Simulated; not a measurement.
Amorphous Si$_{30}$N$_{40}$Co, 71 atoms at 3.04 g/cm³, one PBE-relaxed geometry, zone centre. Methods: PBE, scalar-relativistic without spin-orbit coupling; r2SCAN, scalar-relativistic without spin-orbit coupling; HSE06, scalar-relativistic without spin-orbit coupling. Plane waves to 420 eV (r2SCAN 500 eV); exact exchange is cut at the cell's faces. The runs ended in unlike spin states: the total moment is 3 μB per cell with PBE and r2SCAN but 1 μB with HSE06, and none was checked for a lower state. In the spin-polarised cell the level spacing at the Fermi energy can part levels of unlike spin. At PBE the levels at both edges of the gap are localised (band-tail or defect states), and the nearest spread-out levels lie 3.4 eV apart at the zone centre. The spacing at the Fermi energy is thus one between defect or tail levels of this cell, not a gap of the glass.

The cell was made by melting and quenching with the CHGNet potential and then relaxed with DFT. N atoms were pushed apart under 1.9 Å during the dynamics, to hinder bonds among them. The hot cell started wider than the set density and was brought back towards it in steps. It is the lowest in DFT energy of 2 quenches. It is a model cell: composition and starting density were chosen by hand, and all elements were melted together. No dispersion term was used. Its density started from a set value of 3.04 and ended at 3.04 g/cm³. Cooling (nominally 450 K/ps over its main leg) ran many orders faster than in experiment, which tends to leave more defects and strain. Values belong to this one cell and scatter from quench to quench. The volume was held where the preparation left it and the shape relaxed, at a PBE pressure of 4.0 GPa. Stress components on the final sampling reach 4.2 GPa. On a 2×2×2 Γ-centred mesh force components of up to 0.29 eV/Å stay, since the relaxation ran on the zone centre alone.

The relaxation ran on the zone centre alone. At PBE the level spacing at the Fermi energy is 0.32 eV on a 2×2×2 Γ-centred mesh, and the spacing at the zone centre alone 0.41 eV.

Task: What zone-centre spacing does r2SCAN give, roughly?

Result: 1.08 eV (+0.67 eV against PBE).

Task: What zone-centre spacing does HSE06 give, roughly?

Result: 1.56 eV (+1.15 eV against PBE). This difference holds both the change of functional and the change of spin state.

The highest filled and the lowest empty state spread over these numbers of atoms (participation numbers): PBE: 5.3 and 3.6; r2SCAN: 10.1 and 3.3; HSE06: 4.3 and 3.4.
